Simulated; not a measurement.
The slab is beta-cristobalite SiO2(100) with geminal silanols, 2x2 cell, lowest Si atoms H-capped and held; cell 10.3 x 10.3 Å; in-plane lattice constant set by hand; about 5 Å thick over its heavy atoms, 20 atoms held. These are PBE-D3(BJ) (plane waves to 420 eV, PAW) values and carry that method's errors. Sampling: 1x1x1 k points. The slab states were run without spin polarisation. A thicker slab, a larger cell or a denser mesh can move such energies by a tenth of an eV or more. Energies are static: no zero-point or thermal part. Relaxed states are local minima reached from one prepared geometry each.

One H2O a cell is brought to beta-cristobalite SiO2(100) with geminal silanols. Relaxed result near the molecule:

```csv
atom,x (Å),y (Å),z (Å)
Si(3),5.209,5.531,5.725
O(19),5.712,6.817,4.860
H(39),8.359,10.841,6.638
O(42),9.092,5.963,6.623
H(43),8.215,5.523,6.497
O(46),6.786,10.297,6.514
H(47),6.892,9.413,6.978
O(48),6.541,5.165,6.667
H(49),6.405,4.405,7.254
O(b0),7.355,8.021,7.754
H(b1),6.655,7.354,7.850
H(b2),8.093,7.518,7.347
```

**Question.** What is the adsorption energy against the free H2O and the slab before, and how much of it is dispersion?

**Answer.** -0.68 eV (negative: bound); the D3 term gives -0.15 eV of it. Hydrogen-bond contacts: O(b0)...H(47) 1.66 Å, H(b2)...O(42) 1.99 Å.

The cristobalite slab is an idealised model of a hydroxylated silica surface, not a relaxed bulk phase.
